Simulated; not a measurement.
# A short convergence ladder for HgI₂ (P4_2/nmc, 6 atoms in the cell)

```
HgI2
1.0
    4.43809     0.00000     0.00000
    0.00000     4.43809     0.00000
    0.00000     0.00000    12.80331
Hg I
2 4
Cartesian
  0.00000   0.00000   6.40166
  2.21904   2.21904   0.00000
  2.21904   0.00000   1.75149
  2.21904   0.00000   8.15315
  0.00000   2.21904   4.65016
  0.00000   2.21904  11.05182
```

Base method: LDA (PW92), default PAW files made with PBE (plane waves).

Base settings: basis.ecutwfc = 420 eV; kpoints.mp_grid.grid = 5 5 1; hamiltonian.xc = lda; hamiltonian.pseudopotentials = {kind: paw} (the program's default PAW files); scf.occupations.method = fermi_dirac; scf.occupations.width = 0.05 eV.

Core times come from one kind of shared machine, to one figure; runs under 30 s give none.

**Zone-centre phonons against the cutoff**

In this ladder: scf.occupations.method = fixed; scf.occupations.width = default; phonons.method = dfpt; phonons.dielectric = true; phonons.rigid_motions = translations.

The mesh stays at the base's, so the ladder's end is converged at best in this setting alone.

Frequencies are those of the unrelaxed cell, without the LO-TO term of polar crystals.

Only quantities that move along the ladder and can be compared are tabulated; the gap is left out on so coarse a mesh.

ε∞ and Born charges come from denser meshes that the program picks itself.

| basis.ecutwfc | highest zone-centre frequency (cm⁻¹) | lowest optical frequency (cm⁻¹) | largest Born charge (mean of the diagonal) (e) | mean ε∞ | core time / last (rough) |
|---|---|---|---|---|---|
| 210 eV | 115.0 | 8.6 | 2.590 | 6.009 | 0.7 |
| 295 eV | 126.0 | 11.0 | 2.576 | 5.947 | 0.6 |
| 355 eV | 125.2 | 11.4 | 2.572 | 5.941 | 0.8 |
| 420 eV | 125.2 | 11.4 | 2.572 | 5.941 | 1 |

Coarsest basis.ecutwfc that holds the mean ε∞ within 0.05 of the last step, with all finer ones: 295 eV; the step before is off by 0.068.

Coarsest basis.ecutwfc that holds the highest zone-centre frequency within 5 cm⁻¹ of the last step, with all finer ones: 295 eV; the step before is off by 10 cm⁻¹.

Coarsest basis.ecutwfc that holds the lowest optical frequency within 2 cm⁻¹ of the last step, with all finer ones: 295 eV; the step before is off by 2.8 cm⁻¹.

On the base run: the starting cell comes from a database of computed structures (which also holds hypothetical and non-ambient phases and stackings), without a prior relaxation at this level. Its lattice was rescaled by up to half a per cent.

Keys are those of the program.
